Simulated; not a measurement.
Results of PBEsol (plane waves, PAW) for TaN (Fm-3m, No. 225; start mp-251; rocksalt δ-TaN, a metastable phase that has been made, beside the hexagonal phases of this formula).

Input:

Input:
```yaml
crystal:
  lattice:
    - [0.0, 2.1731504449, 2.1731504449]
    - [2.1731504449, 0.0, 2.1731504449]
    - [2.1731504449, 2.1731504449, 0.0]
  atoms:
    - { symbol: Ta, position: [0.5, 0.5, 0.5] }
    - { symbol: N, position: [0.0, 0.0, 0.0] }
basis:
  ecutwfc: 520
  ecutrho_ratio: 4
  xc_grid: 2
kpoints:
  mp_grid: { grid: [22, 22, 22] }
hamiltonian:
  xc: pbesol
  dispersion: none
  pseudopotentials: { kind: paw }
scf:
  occupations: { method: fermi_dirac, width: 0.05 }
output:
  forces: true
  stress: true
  eigenvalues: true
relax:
  f_tol: 0.004
  escape_saddle: false
  max_steps: 80
```

The run printed, among other lines:

```
WARN output.stress: scf.convergence.dr2_threshold = 1e-7 eV (the SCF's general default) is looser than the 2e-10 eV advised for a printed stress (1e-10 eV for …
Relaxation: its limit of steps is 80 (relax.max_steps)
Crystal: 2 atoms, lattice volume = 20.526 Å³
Basis set: ecut = 520 eV, 537 PW (Γ), exchange–correlation on 48×48×48 points (8 copies of the dense FFT grid, shifted against one another)
Bands: 13, of which v1, the nominal top of the filled ones, is band 9 counted from 1 (8 counted from 0)
Symmetry: 48 space group operations
Space group: Fm-3m (ITA 225), of the structure as read, at distance tolerance 2.7e-5 Å
k-points: 328 of 10648
Functional: x = pbesol(κ = 0.804, μ = 0.12345679012345678), c = pbesol(β = 0.046)
SCF iter   1: F=—  HF=-10187.070014 eV  |F-HF|=—  |Δ(HF+E_count)|=         —  Δρ=1.46e-2  dr2=4.48e-2
SCF iter   2: F=—  HF=-10187.064030 eV  |F-HF|=—  |Δ(HF+E_count)|=   5.98e-3  Δρ=9.63e-3  dr2=2.12e-2
  ...
SCF iter   5: F=—  HF=-10187.058796 eV  |F-HF|=—  |Δ(HF+E_count)|=   6.81e-7  Δρ=1.49e-5  dr2=1.58e-8
SCF iter   6: F=-10187.058796 eV  HF=-10187.058796 eV  |F-HF|=2.00e-10  |Δ(HF+E_count)|=   2.36e-9  Δρ=1.86e-6  dr2=1.22e-10
SCF 1 converged in 6 iterations: F = -10187.058796 eV  dr2 = 1.22e-10
relax step   1: F+E_penalty+E_count = -10187.05879614 eV  Δ(F+E_penalty+E_count) = +0.000e0 eV  max|allowed force component| = 9.532e-30 eV/Å  Δτ_max = 0.0000 Å  (6 SCF iters, accepted)
SCF converged after 6 iterations
Free energy (F): -10187.058796 eV
Internal energy: -10187.052145 eV  (E = F + TS)
E sigma→0 (E₀):  -10187.055471 eV
Fermi energy:    22.341664 eV
--- Forces (eV/Å), atoms counted from 1 ---
  atom   1  Ta     0.00000000    -0.00000000     0.00000000
  atom   2  N     -0.00000000     0.00000000     0.00000000
--- Stress (GPa, compression-positive) ---
        7.538225      -0.000000      -0.000000
        0.000000       7.538225       0.000000
        0.000000      -0.000000       7.538225
  P = ⅓ Tr σ = 7.5382 GPa (75.382 kbar)
```

The cell is one volume of an energy–volume scan, off the minimum.

The PAW data were made under PBE.

Note: the relaxation could not lower the start's symmetry, so the cell can be a saddle point above a distorted one.

Computing time: about 6 core-seconds (a rough figure).

A start named mp-… is a Materials Project structure.
